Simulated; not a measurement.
Base system: Cu₃N (space group Pm-3m, No. 221; a = 3.765 Å). Axes: x, y, z lie along the cube axes.

One thing is altered: uniaxial stress, 0.5 GPa tension along x, with the cell and atoms free to relax against it.

Levels (PAW): PBEsol (420 eV, no spin-orbit coupling); r2SCAN (500 eV, scalar-relativistic without spin-orbit coupling).

The geometry is relaxed with PBEsol.

```
Item                         Result
--------------------------  -------
PBEsol gap character         absent
PBEsol band gap                zero
PBEsol smallest direct gap  0.55 eV
```

Question: How does going to r2SCAN change the electron mass, gap character, band gap and smallest direct gap?

Answer: The electron mass amounts to 2.3 mₑ along y, 0.14 mₑ across (at R); the gap character becomes indirect, A → R (PBEsol: absent); the band gap changes from zero to 0.17 eV; the smallest direct gap grows by 0.21 eV to 0.76 eV.

Single points use the geometry relaxed with PBEsol. Load acts through the strain it causes; cell and atoms are relaxed under it. Masses are band curvatures over ±0.01 Å⁻¹ around the edge. Beyond what the load breaks, stability against distortions was not tested. The final runs are not spin-polarised. Gaps under 0.05 eV, about the width of the smearing, are given as zero. The zero or small gap of Cu3N can change with the level of theory. Labels are those of the standard path for the cell's own space group.
